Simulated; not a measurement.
**Response to strain in LiTaO3**

Start from LiTaO₃ (space group R3c, No. 161).

```
LiTaO3
1.0
    2.59590     1.49875     4.64067
   -2.59590     1.49875     4.64067
    0.00000    -2.99749     4.64067
Li Ta O
2 2 6
Direct
  0.70567   0.70567   0.70567
  0.20567   0.20567   0.20567
  0.98777   0.98777   0.98777
  0.48777   0.48777   0.48777
  0.62568   0.86923   0.26136
  0.86923   0.26136   0.62568
  0.26136   0.62568   0.86923
  0.76136   0.36923   0.12568
  0.36923   0.12568   0.76136
  0.12568   0.76136   0.36923
```

Cartesian axes are those of the cell as printed.

Strains are applied to the cell and any free atomic positions relax; under biaxial strain the out-of-plane vector relaxes too; under stress the whole cell relaxes.

Levels (PAW): PBE (420 eV, without spin-orbit coupling); r2SCAN (500 eV, without spin-orbit coupling).

The base cell above is that of PBE; each level relaxes its own structures.

Notes on the quantities. energy relative to the base: free energy F.

```json
[
 {"case": "biaxial strain −1.36 %, plane normal [001], relaxed out of plane", "energy relative to the base, PBE": "+2.9 meV/atom", "energy relative to the base, r2SCAN": "+3.1 meV/atom"},
 {"case": "biaxial strain +0.79 %, plane normal [001], relaxed out of plane", "energy relative to the base, PBE": "+0.9 meV/atom", "energy relative to the base, r2SCAN": "+1.0 meV/atom"},
 {"case": "isotropic strain −2.15 %", "energy relative to the base, PBE": "+19 meV/atom", "energy relative to the base, r2SCAN": "+20 meV/atom"},
 {"case": "uniaxial strain ε_xx = −1.37 %", "energy relative to the base, PBE": "+1.4 meV/atom", "energy relative to the base, r2SCAN": "+1.5 meV/atom"},
 {"case": "tensor shear ε_yz = −3.95 %", "energy relative to the base, PBE": "+19 meV/atom", "energy relative to the base, r2SCAN": "+21 meV/atom"},
 {"case": "uniaxial stress, 3 GPa compression along z", "energy relative to the base, PBE": "+1.4 meV/atom", "energy relative to the base, r2SCAN": "+1.3 meV/atom"},
 {"case": "tensor shear ε_xz = +1.59 %", "energy relative to the base, PBE": "+2.8 meV/atom", "energy relative to the base, r2SCAN": "+3.2 meV/atom"},
 {"case": "strain tensor (xx, yy, zz, yz, xz, xy) = (+0.36, −1.48, −0.49, −0.20, −0.81, +0.39) %", "energy relative to the base, PBE": "+3.1 meV/atom", "energy relative to the base, r2SCAN": "+3.4 meV/atom"}
]
```

The two levels differ by at most about 2.3 meV/atom. Near ties aside, they put the cases in the same order.

Beyond what the load breaks, stability against distortions was not tested.
